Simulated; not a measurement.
By hand: formation energy of Ca(MgBi)2 (P-3m1) from the elements

Consider the formation energy of Ca(MgBi)2 (P-3m1) from the elements. Reaction: 2 Mg (hcp) + 2 Bi (R-3m) + Ca (fcc) → Ca(MgBi)2 (P-3m1). Negative: the products are lower in energy. The value is per atom of the solid.

Ca(MgBi)2 (P-3m1), 5 atoms in the cell; this is a cell whose start was taken from, or built on, an entry of a structure database, and that this text hasn't matched to a measured one. Conventional cell: a = 4.791 Å, b = 4.791 Å, c = 7.732 Å, α = 90.00°, β = 90.00°, γ = 120.00°.

Method: PAW, neutral cells at 0 K with nuclei at rest, on structures from PBE. The program runs with its default PAW set. Other levels take these structures. The lattices are those relaxed with PBE, so at other levels the solids can be strained, which adds to the spread. A dispersion term (D3(BJ), or D4 for r2SCAN) was computed beside these levels and is taken off wherever the name lacks it. The runs are scalar-relativistic, without spin-orbit coupling.

Total energies of the cells in eV, at zero smearing width. They compare only within one column; the weights balance every element.

```
cell               atoms  weight           PBE           LDA
-----------------  -----  ------  ------------  ------------
Ca(MgBi)2 (P-3m1)      5      +1  -30460.34698  -29750.52405
Mg (hcp)               2      −1   -3847.60604   -3803.18790
Bi (R-3m)              2      −1  -24793.09826  -24171.64786
Ca (fcc)               1      −1   -1816.86108   -1772.58111
```

PBE: (-30460.34698) − (-3847.60604) − (-24793.09826) − (-1816.86108) = -2.782 eV; dividing by 5 atoms gives -0.56 eV/atom.

LDA: (-29750.52405) − (-3803.18790) − (-24171.64786) − (-1772.58111) = -3.107 eV; dividing by 5 atoms gives -0.62 eV/atom.

What follows from the PBE value: A formula unit of Ca(MgBi)2 has 5 atoms, so it forms with -0.5563 × 5 = -2.782 eV, or -268.4 kJ/mol at 96.485 kJ/mol per eV.
